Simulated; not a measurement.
Abridged output:

```
Pseudopotential: S, paw, valence charge 6
Pseudopotential: W, paw, valence charge 14
Crystal: 3 atoms, lattice volume = 54.351 Å³
Basis set: ecut = 500 eV, 1373 PW (Γ), exchange–correlation on 192×192×192 points (64 copies of the dense FFT grid, shifted against one another)
Bands: 17, of which v1, the nominal top of the filled ones, is band 13 counted from 1 (12 counted from 0)
Symmetry: 6 space group operations
k-points: 189 of 1728 (time reversal used)
Functional: x = r2scan, c = r2scan + rvv10(b = 11.95, C = 0.0093); τ floored in thin density (d = 2e-4 eV/Å³)
SCF iter   1: F=—  HF=-12207.673737 eV  |F-HF|=—  |Δ(HF+E_count)|=         —  Δρ=7.99e-3  dr2=2.39e-2  dr2_τ=8.07e-2  ethr=1.77e-3  ⟨swp⟩=6.0  Hψ=19203  notcnv=0
SCF iter   2: F=—  HF=-12207.745185 eV  |F-HF|=—  |Δ(HF+E_count)|=   7.14e-2  Δρ=5.53e-3  dr2=2.79e-2  dr2_τ=2.29e-3  ethr=9.18e-5  ⟨swp⟩=2.0  Hψ=7182  notcnv=0
SCF 1 converged in 10 iterations: F = -12207.744764 eV  dr2 = 2.55e-11
SCF converged after 10 iterations
Free energy (F): -12207.744764 eV
Internal energy: -12207.744764 eV  (E = F + TS)
E sigma→0 (E₀):  -12207.744764 eV
Entropy (-TS):   -0.000000 eV (-0.000 meV/atom)
Fermi energy:    11.791638 eV
--- Forces (eV/Å), atoms counted from 1 ---
  atom   1  S      0.00000000     0.00000000     0.00044261
  atom   2  W      0.00000000     0.00000000     0.00016663
  atom   3  S     -0.00000000     0.00000000    -0.00061099
--- Stress (GPa, compression-positive) ---
       -0.003680       0.000000       0.000000
        0.000000      -0.003680      -0.000000
        0.000000      -0.000000      -0.003908
  P = ⅓ Tr σ = -0.0038 GPa (-0.038 kbar)
```

Problem. What was computed, and what are the main results?

Solution. WS2, 3 atoms in the cell, with r2SCAN+rVV10 (plane waves to 500 eV, PAW, no spin-orbit coupling). The last SCF converged to F = -12207.744764 eV, or -4069.2483 eV per atom, at a pressure of 0.00 GPa. The total energy compares only with runs of the same code, potentials and settings.

Spin-orbit coupling, missing from the scalar runs, can matter with W. Whether these cells are dynamically stable was not tested. The cell was made from WS2 in the 2H-MoS2 type structure (space group P6_3/mmc, No. 194; layered, stacked along the Cartesian z axis) by this change: the layers are restacked (one layer a cell, next layer shifted by a/√3 one way, start R3m; a/√3 is a third of the long diagonal of a hexagonal layer's cell, and shifts in brackets are in units of the in-plane vectors) and relaxed.
